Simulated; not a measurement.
Start of a relaxation of Sb2Te3 on Sb2Te3 on Sb2Te3 (facing atoms over hollows or bridges):

```
CELL_PARAMETERS angstrom
      4.24141     0.00000     0.00000
     -2.12071     3.67317     0.00000
      0.00000     0.00000    46.40000
ATOMIC_POSITIONS crystal
  Te 0.33333 0.66667 0.19397
  Sb 0.66667 0.33333 0.23060
  Te 0.00000 0.00000 0.27371
  Sb 0.33333 0.66667 0.31681
  Te 0.66667 0.33333 0.35345
  Te 0.00000 0.00000 0.42026
  Sb 0.66667 0.33333 0.45690
  Te 0.33333 0.66667 0.50000
  Sb 0.00000 0.00000 0.54310
  Te 0.66667 0.33333 0.57974
  Te 0.33333 0.66667 0.64655
  Sb 0.66667 0.33333 0.68319
  Te 0.00000 0.00000 0.72629
  Sb 0.33333 0.66667 0.76940
  Te 0.66667 0.33333 0.80603
```

Calculation: PBE+D3(BJ) (plane waves to 420 eV, PAW). Spin–orbit coupling is left out. Its k-point mesh 9×9×1, Fermi–Dirac width 0.01 eV. A dipole correction is on.

Held fixed: the whole cell; free forces relaxed under 0.012 eV/Å.

Task: What does it relax into, and how much energy is released?

Result: The energy falls by 0.060 eV, and the end has space group P3m1, which the start had and the run cannot lower; the largest move of an atom within the cell is 0.306 Å (Sb2).

```
CELL_PARAMETERS angstrom
      4.24141     0.00000     0.00000
     -2.12071     3.67317     0.00000
      0.00000     0.00000    46.40000
ATOMIC_POSITIONS crystal
  Te 0.33333 0.66667 0.20021
  Sb 0.66667 0.33333 0.23720
  Te 0.00000 0.00000 0.27993
  Sb 0.33333 0.66667 0.32262
  Te 0.66667 0.33333 0.35983
  Te 0.00000 0.00000 0.42004
  Sb 0.66667 0.33333 0.45736
  Te 0.33333 0.66667 0.49998
  Sb 0.00000 0.00000 0.54274
  Te 0.66667 0.33333 0.57992
  Te 0.33333 0.66667 0.64011
  Sb 0.66667 0.33333 0.67744
  Te 0.00000 0.00000 0.72005
  Sb 0.33333 0.66667 0.76280
  Te 0.66667 0.33333 0.79977
```
